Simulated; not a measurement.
Start of a relaxation of WSe2 on MoTe2 (MoTe2 trigonal-prismatic (1H); WSe2 trigonal-prismatic (1H); layers strained to one cell):

```xyz
75
Lattice="12.1369 0.0000 0.0000 -6.0684 10.5108 0.0000 0.0000 0.0000 28.1800" Properties=species:S:1:pos:R:3 pbc="T T T"
Te    -1.0114     5.2554     9.0000
Te    -1.0114     8.7590     9.0000
Te    -4.0456    10.5108     9.0000
Te     2.0228     3.5036     9.0000
Te     2.0228     7.0072     9.0000
Te     5.0570     1.7518     9.0000
Te     5.0570     5.2554     9.0000
Te     5.0570     8.7590     9.0000
Te     2.0228    10.5108     9.0000
Te     8.0912     3.5036     9.0000
Te    -4.0456     7.0072     9.0000
Te    -1.0114     1.7518     9.0000
Mo    -2.0228     7.0072    10.8100
Mo    -2.0228    10.5108    10.8100
Mo     1.0114     1.7518    10.8100
Mo     1.0114     5.2554    10.8100
Mo     1.0114     8.7590    10.8100
Mo     4.0456     3.5036    10.8100
Mo     4.0456     7.0072    10.8100
Mo     4.0456    10.5108    10.8100
Mo     7.0798     1.7518    10.8100
Mo     7.0798     5.2554    10.8100
Mo    -5.0570     8.7590    10.8100
Mo    -2.0228     3.5036    10.8100
Te    -1.0114     5.2554    12.6200
Te    -1.0114     8.7590    12.6200
Te    -4.0456    10.5108    12.6200
Te     2.0228     3.5036    12.6200
Te     2.0228     7.0072    12.6200
Te     5.0570     1.7518    12.6200
Te     5.0570     5.2554    12.6200
Te     5.0570     8.7590    12.6200
Te     2.0228    10.5108    12.6200
Te     8.0912     3.5036    12.6200
Te    -4.0456     7.0072    12.6200
Te    -1.0114     1.7518    12.6200
Se    10.7364     1.3475    15.8200
Se    -2.3340     4.5816    15.8200
Se    -3.2676     7.8157    15.8200
Se     1.8672     0.5390    15.8200
Se     0.9336     3.7731    15.8200
Se     0.0000     7.0072    15.8200
Se    -0.9336    10.2413    15.8200
Se     4.2012     2.9646    15.8200
Se     3.2676     6.1987    15.8200
Se     2.3340     9.4328    15.8200
Se     7.4688     2.1561    15.8200
Se     6.5352     5.3902    15.8200
Se     5.6016     8.6243    15.8200
W      0.0000     0.0000    17.5000
W     -0.9336     3.2341    17.5000
W     -1.8672     6.4682    17.5000
W     -2.8008     9.7023    17.5000
W      2.3340     2.4256    17.5000
W      1.4004     5.6597    17.5000
W      0.4668     8.8938    17.5000
W      5.6016     1.6171    17.5000
W      4.6680     4.8511    17.5000
W      3.7344     8.0853    17.5000
W      8.8692     0.8085    17.5000
W      7.9356     4.0426    17.5000
W      7.0020     7.2767    17.5000
Se    10.7364     1.3475    19.1800
Se    -2.3340     4.5816    19.1800
Se    -3.2676     7.8157    19.1800
Se     1.8672     0.5390    19.1800
Se     0.9336     3.7731    19.1800
Se     0.0000     7.0072    19.1800
Se    -0.9336    10.2413    19.1800
Se     4.2012     2.9646    19.1800
Se     3.2676     6.1987    19.1800
Se     2.3340     9.4328    19.1800
Se     7.4688     2.1561    19.1800
Se     6.5352     5.3902    19.1800
Se     5.6016     8.6243    19.1800
```

Level of theory: PBE+D3(BJ) (plane waves to 420 eV, PAW). Scalar-relativistic, without spin–orbit coupling; the runs are not spin-polarised. Its k-point mesh 3×3×1, Fermi–Dirac width 0.01 eV. A dipole correction is on.

Held fixed: the whole cell; free forces relaxed under 0.02 eV/Å.

Task: What does it relax into, and how much energy is released?

Result: The energy falls by 0.470 eV, and the end has space group P3, which the start had and the run cannot lower; the largest move of an atom within the cell is 0.162 Å (Se49).

```xyz
75
Lattice="12.1369 0.0000 0.0000 -6.0684 10.5108 0.0000 0.0000 0.0000 28.1800" Properties=species:S:1:pos:R:3 pbc="T T T"
Te    -1.0060     5.2617     8.8804
Te    -1.0087     8.7512     8.8804
Te    -4.0382    10.5035     8.8685
Te     2.0290     3.5088     8.8731
Te     2.0146     7.0088     8.8804
Te     5.0612     1.7484     8.8703
Te     5.0519     5.2535     8.8703
Te     5.0470     8.7563     8.8685
Te     2.0152    10.5136     8.8731
Te     8.0921     3.5090     8.8703
Te    -4.0442     6.9993     8.8731
Te    -1.0088     1.7619     8.8685
Mo    -2.0260     7.0044    10.7007
Mo    -2.0122    10.5060    10.6894
Mo     1.0223     1.7509    10.6790
Mo     1.0154     5.2540    10.7007
Mo     1.0106     8.7632    10.7007
Mo     4.0535     3.4970    10.6884
Mo     4.0361     7.0005    10.6894
Mo     4.0409    10.5207    10.6790
Mo     7.0816     1.7620    10.6884
Mo     7.0701     5.2519    10.6884
Mo    -5.0633     8.7500    10.6790
Mo    -2.0239     3.5152    10.6894
Te    -1.0065     5.2547    12.5169
Te    -1.0144     8.7551    12.5169
Te    -4.0433    10.4951    12.4845
Te     2.0408     3.4908    12.5047
Te     2.0209     7.0118    12.5169
Te     5.0665     1.7469    12.5123
Te     5.0480     5.2496    12.5123
Te     5.0422     8.7649    12.4845
Te     2.0249    10.5328    12.5047
Te     8.0907     3.5143    12.5123
Te    -4.0657     6.9980    12.5047
Te    -0.9989     1.7617    12.4845
Se    10.7282     1.3305    15.9809
Se    -2.3407     4.5696    15.9486
Se    -3.2609     7.8298    15.9583
Se     1.8566     0.5547    15.9809
Se     0.9181     3.7719    15.9583
Se     0.0000     7.0072    15.9381
Se    -0.9407    10.2531    15.9486
Se     4.1931     2.9757    15.9482
Se     3.2814     6.1989    15.9486
Se     2.3428     9.4200    15.9583
Se     7.4633     2.1435    15.9482
Se     6.5489     5.3917    15.9482
Se     5.6205     8.6256    15.9809
W      0.0000     0.0000    17.6366
W     -0.9429     3.2309    17.6158
W     -1.8648     6.4657    17.5984
W     -2.7989     9.7120    17.6158
W      2.3306     2.4396    17.6178
W      1.4014     5.6630    17.5984
W      0.4634     8.8930    17.5984
W      5.5954     1.6226    17.6049
W      4.6759     4.8538    17.6049
W      3.7418     8.0788    17.6158
W      8.8588     0.7986    17.6178
W      7.9340     4.0344    17.6049
W      7.0159     7.2727    17.6178
Se    10.7238     1.3477    19.2795
Se    -2.3398     4.5845    19.2610
Se    -3.2532     7.8157    19.2655
Se     1.8737     0.5499    19.2795
Se     0.9265     3.7856    19.2655
Se     0.0000     7.0072    19.2524
Se    -0.9282    10.2449    19.2610
Se     4.2036     2.9733    19.2642
Se     3.2680     6.1923    19.2610
Se     2.3267     9.4203    19.2655
Se     7.4602     2.1538    19.2642
Se     6.5416     5.3838    19.2642
Se     5.6078     8.6132    19.2795
```
